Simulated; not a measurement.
## Worked example: self-consistent single point of CaSe (Fm-3m, 2 atoms in the cell) in the unnamed code

Computed with HSE06, default PAW files made with PBE (plane waves; the unnamed code).

Input:

Unnamed-code input:
```yaml
# CaSe
crystal:
  lattice:
    - [0.000000, 2.957468, 2.957468]
    - [2.957468, 0.000000, 2.957468]
    - [2.957468, 2.957468, 0.000000]
  atoms:
    - { symbol: Ca, position_ang: [0.000000, 0.000000, 0.000000] }
    - { symbol: Se, position_ang: [2.957468, 2.957468, 2.957468] }
basis:
  ecutwfc: 420.0 eV
kpoints:
  mp_grid: { grid: [5, 5, 5] }
hamiltonian:
  xc: hse06
  pseudopotentials: { kind: paw }
scf:
  occupations: { method: fixed }
output:
  forces: true
  eigenvalues: true
  stress: true
```

Output, abridged:

```
WARN output.stress: scf.convergence.dr2_threshold = 1e-7 eV (the SCF's general default) is looser than the 2e-10 eV advised for a printed stress (1e-10 eV for …
WARN output.stress: scf.exx.energy_threshold = 1e-6 eV is looser than the 2e-8 eV advised for a stress under a hybrid functional (1e-8 eV for each atom of the …
WARN dft: RAYON_NUM_THREADS=1 ignored (pool sized by the plan → 1); use --threads N
Pseudopotentials: kind: paw
Pseudopotential: Ca, paw, valence charge 10
Pseudopotential: Se, paw, valence charge 16
davidson cushion auto → on  (no smearing: the cushion is to keep the highest requested band from converging to the state above it …
Crystal: 2 atoms, lattice volume = 51.736 Å³
Basis set: ecut = 420 eV, 965 PW (Γ), exchange–correlation on 60×60×60 points (8 copies of the dense FFT grid, shifted against one another)
Bands: 17, of which v1, the nominal top of the filled ones, is band 13 counted from 1 (12 counted from 0)
Symmetry: 48 space group operations
Space group: Fm-3m (ITA 225), of the structure as read, at distance tolerance 3.7e-5 Å
k-points: 10 of 125
PAW frozen core: Ca, regenerated for the run's functional, and the local potential with it
PAW frozen core: Se, regenerated for the run's functional, and the local potential with it
Initial density: superposition of atomic densities (neutral atoms: chi_scale 0, normalization atom), corrected by the library's trained network
Initial wavefunctions: pseudopotential atomic-orbital guess
Eigensolver: davidson
Functional: x = pbe(κ = 0.804, μ = 0.2195149727645171), c = pbe(β = 0.06672455060314922), warm-up for x = pbe(κ = 0.804, μ = 0.2195149727645171) + 0.25 (exact − pbe) at short range (hse, ω = 0.20786987370883472 Å⁻¹), c = pbe(β = [...]
   [... inner SCF lines left out ...]
SCF 1 stopped early in 2 iterations: F = -7289.996262 eV  dr2 = 2.65e-5
Functional: x = pbe(κ = 0.804, μ = 0.2195149727645171) + 0.25 (exact − pbe) at short range (hse, ω = 0.20786987370883472 Å⁻¹), c = pbe(β = 0.06672455060314922); HSE06 as pw.x's `hse` composes it (authors' and Libxc's form: `xc: wpbeh`)
Exchange kernel: α = 0.2500, screened, ω = 0.2079 Å⁻¹, Wigner–Seitz truncation, v(0) = 1045.1581 eV·Å³, q-mesh 5×5×5, nearest image of the exchange supercell L = 20.91 Å, pair-density grid 15×15×15, without the augmentation charges, whose exchange [...]
SCF 2 stopped early in 7 iterations: F = -7292.540568 eV  dr2 = 2.33e-7
hybrid outer 1: dexx = +8.542e-3 eV, tail = 3.58e-5 eV
Exchange kernel: α = 0.2500, screened, ω = 0.2079 Å⁻¹, Wigner–Seitz truncation, v(0) = 1045.1581 eV·Å³, q-mesh 5×5×5, nearest image of the exchange supercell L = 20.91 Å, pair-density grid 15×15×15, without the augmentation charges, whose exchange [...]
SCF 3 converged in 4 iterations: F = -7292.540690 eV  dr2 = 1.12e-9
hybrid outer 2: dexx = +4.719e-7 eV, tail = 1.03e-8 eV, Δε = 2.59e-3 eV (about 6.69e-5 eV left of the loop's levels)
the search or the solves at the SCF's close seem to have found levels that the self-consistency loop had missed (the run counts 1) …
hybrid SCF converged: 2 outer / 11 inner (+2 warm-up), last move |dexx| = 4.72e-7 eV, tail = 1.03e-8 eV
Stability not checked (fock_operator)
Free energy (F): -7292.540691 eV
Frozen-core exchange: fock
Harris-Foulkes:  -7292.540691 eV  (|F-HF|=3.38e-10)
Internal energy: -7292.540691 eV  (E = F + TS)
E sigma→0 (E₀):  -7292.540691 eV
Fermi energy:    6.518989 eV
--- Per-component energies (eV) ---
  E_band       = -579.691376
  E_kinetic    = 397.860992
  E_local      = -3202.460062  (includes V_loc(G=0)·N_el)
  E_nonlocal   = -534.287174
  E_hartree    = 1471.725784
  E_xc         = -194.819519
  E_vxc        = -216.267073  (∫ρ·V_xc dr)
  E_exx        = -97.152338  (= α·E_x^exact, valence–valence)
  E_paw        = -2720.947684  (= ΣΔE_a)
  E_vpaw       = 226.315581  (= ΣTr[D̂ρ^β])
  E_aug_tail   = -0.000592  (compensation charges beyond the density's cutoff)
  E_ewald      = -2411.236892
  E_core_change = -1.223205  (= ΣΔE_core)
  E_smearing   = -0.000000  (= −TS)
  E_closure    = -0.000000  (closes the sum)
  Σ components = -7292.540691   (vs F -7292.540691, Δ=0.00e0)
--- Forces (eV/Å), atoms counted from 1 ---
  atom   1  Ca    -0.00000000    -0.00000000     0.00000000
  atom   2  Se    -0.00000000     0.00000000    -0.00000000
  max |Σ_I F_I| component: 1.12e-29 eV/Å
--- Stress (GPa, compression-positive) ---
        0.735573       0.000000      -0.000000
        0.000000       0.735573      -0.000000
        0.000000      -0.000000       0.735573
  P = ⅓ Tr σ = 0.7356 GPa (7.356 kbar)
  The stress holds the Pulay correction. Without it, at fixed plane waves, as pw.x and ABINIT print it: P = 0.7270 GPa
--- Band table (eV; the first three rows and the last of 10) ---
  k-point 0: bands = ["-42.9046", "-42.9046", "-42.8998", "-42.8998", "-42.8998", "-36.3232", "-15.8374", "-15.8374", "-15.8374", "-6.3686", "6.5190", "6.5190", "6.5190", "10.8176", "11.4374", "11.4374", "11.4374"]
  k-point 1: bands = ["-42.9046", "-42.9046", "-42.8997", "-42.8997", "-42.8997", "-36.3207", "-15.8822", "-15.8394", "-15.8394", "-6.1137", "4.9097", "5.9972", "5.9972", "11.2523", "11.9977", "11.9977", "12.8494"]
  k-point 2: bands = ["-42.9046", "-42.9046", "-42.8997", "-42.8997", "-42.8997", "-36.3167", "-15.9528", "-15.8427", "-15.8427", "-5.6547", "3.1885", "5.3605", "5.3605", "11.6832", "13.2379", "13.2379", "13.7853"]
  k-point 9: bands = ["-42.9047", "-42.9046", "-42.8997", "-42.8997", "-42.8996", "-36.3139", "-15.9191", "-15.8887", "-15.8660", "-5.6132", "3.8519", "4.6876", "5.0227", "11.4904", "12.8623", "13.1467", "14.1103"]
```

The run converged, with 13 iterations in all over 3 SCF loops.

The starting cell comes from a database of computed structures (which also holds hypothetical and non-ambient phases and stackings), without a prior relaxation at this level. Its lattice was rescaled by a random factor within 2.5 % of one. The unnamed code's pressure includes its estimate of the finite-basis (Pulay) stress. Another mesh or the band path of this cell gives a smaller gap, so a gap taken from the levels on this 5×5×5 mesh is too large.

Cost on one core of a shared machine: roughly 40 s.
